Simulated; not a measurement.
Starting structure for a constructed model of the (111) surface of fcc Cu, (√3x√3)R30° layer of Te, one a cell, on the site that continues the host's stacking (bottom of the slab: a bare face, its two planes held).

```yaml
crystal:
  lattice:
    - [3.85020, 2.22291, 0.00000]
    - [-3.85020, 2.22291, 0.00000]
    - [0.00000, 0.00000, 29.00000]
  atoms:
    - { symbol: Cu, position: [0.00000, 0.66667, 0.27796] }
    - { symbol: Cu, position: [0.33333, 0.33333, 0.27796] }
    - { symbol: Cu, position: [0.66667, 0.00000, 0.27796] }
    - { symbol: Cu, position: [0.00000, 0.33333, 0.35023] }
    - { symbol: Cu, position: [0.33333, 0.00000, 0.35023] }
    - { symbol: Cu, position: [0.66667, 0.66667, 0.35023] }
    - { symbol: Cu, position: [0.00000, 0.00000, 0.42250] }
    - { symbol: Cu, position: [0.33333, 0.66667, 0.42250] }
    - { symbol: Cu, position: [0.66667, 0.33333, 0.42250] }
    - { symbol: Cu, position: [0.00000, 0.66667, 0.49477] }
    - { symbol: Cu, position: [0.33333, 0.33333, 0.49477] }
    - { symbol: Cu, position: [0.66667, 0.00000, 0.49477] }
    - { symbol: Cu, position: [0.00000, 0.33333, 0.56704] }
    - { symbol: Cu, position: [0.33333, 0.00000, 0.56704] }
    - { symbol: Cu, position: [0.66667, 0.66667, 0.56704] }
    - { symbol: Cu, position: [0.00000, 0.00000, 0.63930] }
    - { symbol: Cu, position: [0.33333, 0.66667, 0.63930] }
    - { symbol: Cu, position: [0.66667, 0.33333, 0.63930] }
    - { symbol: Te, position: [0.00000, 0.66667, 0.72204] }
```

These are PBE (plane waves to 420 eV, PAW) values and carry that method's errors.

Set-up: 19 atoms, 12.9 Å thick at the start with caps and adatoms (thin: gaps and levels are the slab's own); mesh 10x10x1; 0.1 eV smearing; dipole correction on; 6 atoms held, the rest relaxed; symmetry of the start imposed; no spin, no spin-orbit, no U. Held atoms (counted from 1): 1, 2, 3, 4, 5, 6.

Task: Which atoms move most when this structure relaxes, how far, and what energy is gained?

Result: the energy falls by 0.43 eV. It is one candidate, not shown to be the stable structure of the face. Moves over a fifth of the largest (Å, atoms counted from 1):

```
atom    Δx    Δy     Δz
----  ----  ----  -----
Te19  0.00  0.00  -0.40
```

Path of the relaxation:

```
step  E − E_final (eV)  largest force component (eV/Å)
----  ----------------  ------------------------------
1                0.434                           1.888
2                0.098                           1.026
3                0.061                           0.798
4                0.003                           0.204
5                0.001                           0.081
6                0.000                           0.002
7                0.000                           0.002
```
